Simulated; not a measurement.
**Antifluorite Na2Te**

Level of theory: HSE06 (plane waves, PAW).

Numerical settings: plane-wave cutoff 460 eV, 6×6×6 k mesh, Fermi–Dirac smearing 0.01 eV, scalar-relativistic PAW data made under PBE.

Cell: relaxed at this level.

- equilibrium volume per atom: 32.25 Å³/atom
- bulk modulus B0: 20.3 GPa
- band gap: 2.87 eV (on the SCF k mesh)
- lattice constant a: 7.287 Å
- pressure derivative B′ of the bulk modulus: 4.3

Spin–orbit coupling is not included; with these elements it can move the gap by several tenths of an eV or more.

The result took about 10 core-minutes (a rough figure).

The program is an electronic-structure code.
